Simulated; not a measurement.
System: F vacancy in InF3 (R-3c) (charge state +1). Computed with PBE, PAW (plane waves to 420 eV).

Cell of 96 host sites held at the relaxed PBE lattice; the Γ point alone; Fermi-Dirac width 0.01 eV, spin-restricted; finite-size errors left in. Energies are static. The charge state is imposed; whether it is stable for some Fermi level was not computed. Forms of the defect that were not tried may lie lower.

Barriers: single points on a 2×2×2 k-point mesh shifted by half a step along c at the bands' geometries.

The step: a nearby F atom hops onto the vacant site; the atom moves 2.76 Å along (0.18, 0.56, 0.00) of the unit cell; the moving atom starts with neighbours In at 2.07, In at 2.15 Å and ends with In at 2.07, In at 2.14 Å.

Estimate the migration barrier of this step that PBE, PAW returns for this input.

528 meV, the same both ways. At the saddle the moving atom has neighbours In at 2.00 Å. The saddle point's order was not checked.
